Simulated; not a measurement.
Results of BLYP (plane waves, PAW) for antifluorite Na2O.

Run with plane-wave cutoff 520 eV, 10×10×10 k mesh, Fermi–Dirac smearing 0.01 eV, scalar-relativistic PAW data made under PBE.

Computed at the level's own relaxed cell.

Estimate the pressure derivative B′ of the bulk modulus, equilibrium volume per atom, bulk modulus, band gap and lattice constant a that the calculation returns.


- pressure derivative B′ of the bulk modulus: 4.3
- equilibrium volume per atom: 14.73 Å³/atom
- bulk modulus: 44.8 GPa
- band gap: 2.03 eV
- lattice constant a: 5.612 Å

Measured, for comparison: equilibrium volume per atom 14.25 Å³/atom, lattice constant a 5.55 Å (room temperature, not corrected to a static lattice; as tabulated in Shukla et al. (1998), arXiv:cond-mat/9803380). Computed (rounded) less measured: equilibrium volume per atom +3.4 %, lattice constant a +1.1 %.

Computed values are for the static lattice.
